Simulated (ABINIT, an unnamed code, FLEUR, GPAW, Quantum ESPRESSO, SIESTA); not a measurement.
**Code comparison for ZnF₂ (P4_2/mnm, 6 atoms in the cell)**

Self-consistent single point, at a second geometry (lattice scaled by 0.98). First geometry:

```yaml
crystal:
  lattice:
    - [4.76925, 0.00000, 0.00000]
    - [0.00000, 4.76925, 0.00000]
    - [0.00000, 0.00000, 3.17706]
  atoms:
    - { symbol: Zn, position: [0.50000, 0.50000, 0.50000] }
    - { symbol: Zn, position: [0.00000, 0.00000, 0.00000] }
    - { symbol: F, position: [0.69686, 0.69686, 0.00000] }
    - { symbol: F, position: [0.30314, 0.30314, 0.00000] }
    - { symbol: F, position: [0.80314, 0.19686, 0.50000] }
    - { symbol: F, position: [0.19686, 0.80314, 0.50000] }
```

Shared settings, as the unnamed code writes them: kpoints.mp_grid.grid = 5 5 7; scf.occupations.method = fermi_dirac; scf.occupations.width = 0.02 eV. Potentials and cutoffs stand in the table.

| code | model | ΔF from the first geometry (meV/atom) | pressure (GPa) | largest force (eV/Å) | gap on the mesh (eV) | cutoff |
|---|---|---|---|---|---|---|
| Quantum ESPRESSO | PBE, PSlibrary ultrasoft (PBE) pseudopotentials | 21.3 | 7.44 | 0.057 | 3.581 | 55 Ry |
| SIESTA | GGA PBE, numerical atomic orbitals DZP, PseudoDojo PBE standard norm-conserving potentials (rewritten from UPF to PSML) | 13.2 | 7.04 | 0.075 | 4.371 | grid 350 Ry |
| unnamed code | PBE, PAW files | 20.8 | 8.10 | 0.052 | 3.606 | default |
| ABINIT | PBE, PAW (JTH v2.0 PBE PAW) | 19.7 | 7.46 | 0.051 | 3.576 | 816 eV |
| GPAW | PBE, GPAW PAW datasets PBE (gpaw-data 1.0.1) | 21.0 | – | 0.049 | 3.554 | 950 eV |
| FLEUR | PBE, all-electron FLAPW (FLEUR), scalar-relativistic valence | 19.8 | – | 0.002 | 3.670 | Kmax 4.7 1/bohr |

For Quantum ESPRESSO (by 0.8 GPa) the energy change implies a higher mean pressure, against the two pressures, than for the other programs: a sign of finite-basis (Pulay) stress.

A dash marks a value that a program does not give, or that is left out as unsure.

Gaps are read on the mesh.

The spread over the programs that give each value: ΔF from the first geometry within 8.1 meV/atom; pressure within 1.06 GPa; largest force within 0.073 eV/Å; gap on the mesh within 0.817 eV.

SIESTA uses small atom-centred bases, whose incompleteness enters pressures, forces and empty levels differently from a plane-wave cutoff. FLEUR treats all electrons, but the usual bases taken here (sphere radii, linearisation, local orbitals, empty states) were not tested for convergence, so the values are no reference for the others. The unnamed code's pressure is given at a fixed set of plane waves, as the other plane-wave codes print theirs; with its correction for the finite basis it is 8.67 GPa (the shift of 0.57 GPa shows how far the cutoff is from converged). The pressure of GPAW is left out: its cutoff lies under the one at which its stress was checked. In the gap, SIESTA (by 0.793) lies more than 0.12 eV from the median of the plane-wave programs.

The starting cell comes from a database of computed structures (which also holds hypothetical and non-ambient phases and stackings), without a prior relaxation at this level. Its lattice was rescaled by a random factor within 2.5 % of one. For this run, on top of that: lattice scaled by 0.98.

Left out of this page: CP2K and Elk (unsound by tests on forces, stress, charge or solver warnings).

Keys are those of the unnamed code.
